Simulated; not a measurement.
## Response to strain in BeO

The parent structure is BeO in the wurtzite structure (space group P6_3mc, No. 186; a = 2.6905 Å, c = 4.3699 Å). Axes: x lies along a and z along c of the hexagonal cell.

Strains are applied to the cell and any free atomic positions relax.

Computed with r2SCAN (PAW; 500 eV plane waves; no spin-orbit coupling).

Candidates:
(a) strain tensor (xx, yy, zz, yz, xz, xy) = (+0.55, −1.83, +1.37, −0.29, +0.07, +1.62) %
(b) uniaxial strain ε_xx = +2.05 %
(c) uniaxial strain ε_yy = −5.69 %
(d) strain tensor (xx, yy, zz, yz, xz, xy) = (−1.51, −1.60, +1.70, −0.46, +0.35, +0.77) %
(e) isotropic strain −2.21 %

For the base:

| Quantity | Value |
|---|---|
| Band gap | 8.55 eV |

Question: Order them by band gap, lowest first.

Answer: (b) uniaxial strain ε_xx = +2.05 % (8.29 eV), (a) strain tensor (xx, yy, zz, yz, xz, xy) = (+0.55, −1.83, +1.37, −0.29, +0.07, +1.62) % (8.35 eV), (d) strain tensor (xx, yy, zz, yz, xz, xy) = (−1.51, −1.60, +1.70, −0.46, +0.35, +0.77) % (8.54 eV), (c) uniaxial strain ε_yy = −5.69 % (8.88 eV), (e) isotropic strain −2.21 % (9.31 eV)

No phonon test of stability was made.
